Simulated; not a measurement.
MgS: energy against strain

MgS (rock salt, Fm-3m, 17.879 Å³/atom and stress up to 0.01 GPa in the relaxed cell) under an equal strain ε in the (001) plane with the normal axis free, as in a coherent film. PBE in a plane-wave DFT program (PAW, default set), 420 eV, 11×11×11 Γ-centred mesh, Fermi-Dirac smearing 0.05 eV; ions are relaxed, or left where forces stay under 0.02 eV/Å, within the symmetry of each cell.

Here s stands for strain and y for E less E0.

```
strain (%)  E less E0 (meV/atom)
----------  --------------------
-3.00                          ?
-1.50                       4.16
-1.00                       1.81
-0.50                       0.44
0.00                        0.00
0.50                        0.42
1.00                        1.66
1.50                        3.66
```

The 7 complete rows are fitted with a parabola, y against s. Least squares gives y = -0.003 - 0.1300·s + 1.7390·s². Residuals (row less fit): 0.055, -0.056, -0.057, 0.003, 0.053, 0.054, -0.055; standard error 0.067 (degrees of freedom: 4). The quadratic coefficient over the volume, 1.7390 meV × 10⁴ × 0.1602 / 17.879 Å³, is the biaxial elastic modulus of this plane = 156 ± 3 GPa (± standard error of the fit, which holds the terms cut off).

### Question
What does the fit predict for y at s = -3.00, and how far is the calculated value from it?

### Answer
y = -0.003 - 0.1300 × (-3.0) + 1.7390 × (-3.0)² = 16.038 meV/atom. The calculation gives 17.71 meV/atom, 1.672 meV/atom above the prediction (9.4 % of the range of y in the table). The row lies outside the fitted rows, so this is an extrapolation. From the scatter of the fitted rows alone, a prediction at this place has a standard error of 0.258 meV/atom, so the miss is 6.5 times that.

A polynomial of degree 3 through the 12 other runs of the series gives 17.63 there, so most of the miss is curvature that the fit leaves out. Rows are the converged runs of the series near zero and its far end; series whose fitted rows scatter by over a few per cent of the range, as at a crossing or softening among them, aren't shown in this form, nor equations of state whose B0' disagrees with the runs' pressures. Most that stay on the fit to the last digits aren't either.
